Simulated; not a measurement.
# A computed series for Ru: response to strain

The reference is Ru in the hcp (Mg type) structure (space group P6_3/mmc, No. 194; a = 2.722 Å, c = 4.294 Å; relaxed with 0.1 eV smearing). Axes: x lies along a and z along c of the hexagonal cell.

Strains are applied to the cell and any free atomic positions relax.

The values are results of DFT with PBE, PAW potentials and a 420 eV plane-wave cutoff, no SOC, not measurements.

Candidates:
(a) uniaxial strain ε_zz = −1.00 %
(b) uniaxial strain ε_zz = −3.00 %
(c) uniaxial strain ε_zz = −2.50 %
(d) uniaxial strain ε_zz = −0.50 %

Notes on the quantities. energy relative to the base: free energy F.

Task: Order them by energy relative to the base, highest first.

Result: (b) uniaxial strain ε_zz = −3.00 % (+26 meV/atom), (c) uniaxial strain ε_zz = −2.50 % (+18 meV/atom), (a) uniaxial strain ε_zz = −1.00 % (+2.8 meV/atom), (d) uniaxial strain ε_zz = −0.50 % (+0.7 meV/atom)

Stability against distortions was not tested. The final runs are not spin-polarised.
